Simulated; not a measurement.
# InPd: element substitutions

Take InPd in the CsCl type structure (space group Pm-3m, No. 221; a = 3.305 Å) as the base.

Each row replaces one element on all its sites; cell and atoms are relaxed.

All numbers come from PBE, PAW, 420 eV (spin-orbit coupling left out).

Candidates:
(a) In → B
(b) In → Sb
(c) Pd → Ge

Base values:

The lattice parameter a is 3.305 Å.

**Question.** Order them by lattice parameter a, lowest first.

**Answer.** (a) In → B (2.774 Å), (b) In → Sb (3.413 Å), (c) Pd → Ge (3.592 Å)

Whether these cells are dynamically stable was not tested. As relaxed here, PdB, PdSb and InGe are hypothetical phases, not in the database extracts checked. All final runs are without spin polarisation. An odd electron count without spin: PdB, InPd, PdSb and InGe.
